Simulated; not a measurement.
Cl on the 1x1 (100) surface of rock-salt TiC (cut with top plane C + Ti), one in a 1x1 cell, energies for each (9.4 Å²). Energies are against ½ Cl2(g), without zero-point or thermal terms; each row is named by its start.

Host crystal: rock-salt TiC, a metal or without a clear band gap (PBE).

Level of theory: PBE (plane waves to 420 eV, PAW).

Slab: 9 atoms, 6.6 Å thick at the start under the adsorbate (thin: gaps and levels are the slab's own); k 10x10x1, smearing 0.1 eV, dipole-corrected; 4 atoms held, the rest relaxed; each run with such symmetry as its start has; no spin, no spin-orbit, no U, no dispersion correction.

A negative adsorption energy means that the adsorbate is more stable on the surface than in its reference. Starts that drift may end in the same place. Heights count from the host atoms within 0.3 Å of the top one.

```
starting site             E_ads (eV)  height (Å)  nearest host atom (Å)  bonded to  Δ work function (eV)  lateral drift (Å)
------------------------  ----------  ----------  ---------------------  ---------  --------------------  -----------------
top C                              …        2.01                 C 1.87          C                 -0.29                0.0
top Ti                         -0.36        2.39                Ti 2.32         Ti                  2.61                0.0
hollow C-C-Ti-Ti               -0.35        2.07                Ti 2.51       2 Ti                  1.51                0.0
bridge C-Ti (span 2.2 Å)       -0.36        2.38                Ti 2.32         Ti                  2.61                1.1
```

### Question
Some entries are withheld; supply them.

### Answer

- top C, E_ads (eV): 0.02
